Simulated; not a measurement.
## MgTe (P6₃/mmc, No. 194; start mp-1017510; another space group than a measured phase of this formula): band gap by level of theory

No measured value is used here.

```csv
level (code),value (eV),cell (Å³/atom)
LDA,0.77,24.98
PBEsol+SOC,___,25.77
HSE06+SOC,1.24 (indirect),25.77
PBE0,2.16,25.77
```

**Question.** What belongs in the gaps?

**Answer.** 
- PBEsol+SOC, value (eV): 0.59 (indirect)

Computed values are for a static lattice. Levels without +SOC have no spin–orbit coupling; where heavier elements are present it shifts gaps, mostly down, and can invert bands.  LDA: the relaxation could not lower the start's symmetry, so the cell can be a saddle point above a distorted one. HSE06+SOC, PBE0: the gap is read on the k mesh or supercell of the run alone and can be too large. Values are at the PBEsol cell; LDA at the level's own relaxed cell. Cutoffs and k meshes differ between the levels. The program's density-functional and Hartree–Fock values are scalar-relativistic unless marked +SOC, with PAW data made under PBE.

A start named mp-… is a Materials Project structure, which can be a computed phase never made.
